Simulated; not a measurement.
## What uniaxial stress, 2 GPa compression along z does to NbN

Base system: NbN in the rock salt structure (space group Fm-3m, No. 225; a = 4.4113 Å). Axes: x, y, z lie along the cube axes.

Now apply this change: uniaxial stress, 2 GPa compression along z; all other stress components relax to zero.

The values are results of plane-wave PAW DFT at the r2SCAN level (unnamed code 500 eV), no SOC, not measurements. Γ-centred 18×18×18 mesh, Fermi–Dirac width 0.05 eV.

```csv
quantity,base,changed,shift
volume per atom,10.73 Å³,10.71 Å³,-0.02 Å³
space group,Fm-3m (No. 225),I4/mmm (No. 139),–
energy relative to the base (free energy F),0 meV/atom,+0.2 meV/atom,+0.2 meV/atom
band gap,zero,zero,–
"strain response (xx, yy, zz) (rough)",–,"(+0.06, +0.06, −0.32) %",–
```

Without a gap, meshes like the base's 18×18×18 leave anisotropic stresses uncertain by several tenths of a GPa, and small strain energies with them. Stability under load was not tested beyond the relaxation. The final runs are not spin-polarised.
